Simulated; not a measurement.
Step 8 of a relaxation of a melt-quenched model of amorphous hafnium silicate (Hf$_{18}$O$_{38}$Si). It is a model cell: composition and starting density were chosen by hand, and all elements were melted together.

```yaml
crystal:
  lattice:
    - [9.04610, -0.19770, 0.08526]
    - [-0.19770, 9.08701, -0.24170]
    - [0.08526, -0.24170, 9.04371]
  atoms:
    - { symbol: Hf, position: [0.27640, 0.78080, 0.16387] }
    - { symbol: Hf, position: [0.79243, 0.87837, 0.69807] }
    - { symbol: Hf, position: [0.36615, 0.12574, 0.04104] }
    - { symbol: Hf, position: [0.57952, 0.16858, 0.72102] }
    - { symbol: Hf, position: [0.32859, 0.64655, 0.50767] }
    - { symbol: Hf, position: [0.96404, 0.25455, 0.71827] }
    - { symbol: Hf, position: [0.70155, 0.95006, 0.15094] }
    - { symbol: Hf, position: [0.94343, 0.58910, 0.86660] }
    - { symbol: Hf, position: [0.01971, 0.98794, 0.02265] }
    - { symbol: Hf, position: [0.58825, 0.57695, 0.28839] }
    - { symbol: Hf, position: [0.23045, 0.90868, 0.75255] }
    - { symbol: Hf, position: [0.14546, 0.41089, 0.09840] }
    - { symbol: Hf, position: [0.46507, 0.99876, 0.41654] }
    - { symbol: Hf, position: [0.94310, 0.68950, 0.32071] }
    - { symbol: Hf, position: [0.25441, 0.28846, 0.42931] }
    - { symbol: Hf, position: [0.86945, 0.23287, 0.35256] }
    - { symbol: Hf, position: [0.71243, 0.49636, 0.61737] }
    - { symbol: Hf, position: [0.33731, 0.48409, 0.82002] }
    - { symbol: O, position: [0.60169, 0.94906, 0.60869] }
    - { symbol: O, position: [0.24036, 0.92294, 0.99308] }
    - { symbol: O, position: [0.80732, 0.92417, 0.95625] }
    - { symbol: O, position: [0.44145, 0.75490, 0.32427] }
    - { symbol: O, position: [0.55195, 0.60858, 0.52295] }
    - { symbol: O, position: [0.97583, 0.55814, 0.09039] }
    - { symbol: O, position: [0.04333, 0.19853, 0.51628] }
    - { symbol: O, position: [0.90536, 0.04691, 0.21995] }
    - { symbol: O, position: [0.39624, 0.06109, 0.81496] }
    - { symbol: O, position: [0.32665, 0.11870, 0.28268] }
    - { symbol: O, position: [0.47734, 0.93394, 0.12889] }
    - { symbol: O, position: [0.28617, 0.60535, 0.03513] }
    - { symbol: O, position: [0.59377, 0.19354, 0.97440] }
    - { symbol: O, position: [0.53384, 0.39782, 0.74205] }
    - { symbol: O, position: [0.34755, 0.34325, 0.99321] }
    - { symbol: O, position: [0.61275, 0.48239, 0.08680] }
    - { symbol: O, position: [0.38271, 0.45220, 0.32993] }
    - { symbol: O, position: [0.42207, 0.17862, 0.54691] }
    - { symbol: O, position: [0.32432, 0.69435, 0.74318] }
    - { symbol: O, position: [0.74892, 0.27722, 0.55894] }
    - { symbol: O, position: [0.07742, 0.07232, 0.79089] }
    - { symbol: O, position: [0.94052, 0.48596, 0.65733] }
    - { symbol: O, position: [0.26485, 0.44451, 0.60359] }
    - { symbol: O, position: [0.65674, 0.08517, 0.33756] }
    - { symbol: O, position: [0.03350, 0.79032, 0.82498] }
    - { symbol: O, position: [0.73671, 0.75389, 0.22964] }
    - { symbol: O, position: [0.05884, 0.83201, 0.17902] }
    - { symbol: O, position: [0.74813, 0.67056, 0.77613] }
    - { symbol: O, position: [0.78496, 0.51239, 0.38298] }
    - { symbol: O, position: [0.07505, 0.35171, 0.30201] }
    - { symbol: O, position: [0.80536, 0.29012, 0.15438] }
    - { symbol: O, position: [0.10619, 0.41490, 0.86188] }
    - { symbol: O, position: [0.79663, 0.10239, 0.75153] }
    - { symbol: O, position: [0.80270, 0.38120, 0.87600] }
    - { symbol: O, position: [0.16304, 0.65446, 0.34877] }
    - { symbol: O, position: [0.13590, 0.18180, 0.06262] }
    - { symbol: O, position: [0.28776, 0.88026, 0.53649] }
    - { symbol: O, position: [0.89396, 0.80421, 0.51293] }
    - { symbol: Si, position: [0.70196, 0.34140, 0.02425] }
```

Calculation: PBE, scalar-relativistic without spin-orbit coupling (plane waves to 420 eV, PAW). Sampling: the zone centre alone; Fermi-Dirac width 0.02 eV; no spin polarisation.

What forces act on the atoms?


| atom | Fx | Fy | Fz |
|---|---|---|---|
| Hf1 | 0.02 | 0.04 | 0.03 |
| Hf2 | 0.07 | -0.03 | -0.02 |
| Hf3 | -0.06 | -0.03 | 0.02 |
| Hf4 | 0.03 | -0.07 | -0.04 |
| Hf5 | -0.03 | -0.02 | -0.03 |
| Hf6 | -0.05 | 0.05 | -0.05 |
| Hf7 | -0.10 | -0.01 | 0.10 |
| Hf8 | 0.01 | -0.02 | -0.04 |
| Hf9 | 0.12 | -0.03 | 0.05 |
| Hf10 | -0.05 | 0.17 | 0.14 |
| Hf11 | 0.04 | -0.04 | -0.04 |
| Hf12 | 0.07 | 0.11 | -0.06 |
| Hf13 | 0.05 | 0.04 | 0.09 |
| Hf14 | 0.03 | 0.04 | 0.05 |
| Hf15 | 0.06 | -0.01 | 0.05 |
| Hf16 | -0.09 | -0.11 | -0.06 |
| Hf17 | 0.02 | -0.02 | 0.04 |
| Hf18 | -0.06 | 0.04 | -0.04 |
| O19 | 0.06 | 0.06 | -0.02 |
| O20 | -0.01 | 0.05 | 0.01 |
| O21 | 0.04 | -0.04 | 0.02 |
| O22 | 0.03 | -0.01 | 0.03 |
| O23 | -0.01 | -0.01 | -0.07 |
| O24 | -0.02 | -0.05 | -0.02 |
| O25 | -0.01 | 0.00 | -0.02 |
| O26 | 0.02 | -0.05 | -0.09 |
| O27 | 0.03 | 0.06 | 0.02 |
| O28 | 0.00 | -0.04 | -0.04 |
| O29 | 0.07 | 0.04 | -0.02 |
| O30 | -0.03 | -0.06 | -0.05 |
| O31 | 0.10 | 0.09 | 0.04 |
| O32 | 0.02 | -0.03 | 0.05 |
| O33 | -0.05 | -0.02 | -0.02 |
| O34 | -0.07 | 0.12 | 0.05 |
| O35 | 0.00 | -0.01 | -0.01 |
| O36 | -0.02 | 0.02 | 0.00 |
| O37 | -0.01 | -0.01 | 0.01 |
| O38 | 0.02 | -0.02 | 0.01 |
| O39 | 0.01 | -0.01 | -0.01 |
| O40 | 0.02 | -0.02 | 0.05 |
| O41 | -0.02 | -0.03 | 0.00 |
| O42 | 0.03 | 0.00 | -0.03 |
| O43 | -0.04 | 0.01 | 0.02 |
| O44 | -0.04 | -0.03 | 0.03 |
| O45 | -0.09 | 0.01 | 0.01 |
| O46 | -0.01 | -0.02 | 0.01 |
| O47 | 0.00 | 0.02 | -0.09 |
| O48 | -0.03 | -0.02 | -0.01 |
| O49 | -0.19 | 0.35 | -0.34 |
| O50 | 0.00 | 0.00 | 0.04 |
| O51 | -0.03 | 0.04 | -0.05 |
| O52 | -0.04 | -0.04 | 0.07 |
| O53 | -0.07 | 0.00 | -0.03 |
| O54 | -0.03 | -0.01 | 0.02 |
| O55 | 0.02 | -0.01 | 0.04 |
| O56 | 0.03 | -0.01 | -0.02 |
| Si57 | 0.25 | -0.44 | 0.21 |
(forces in eV/Å)
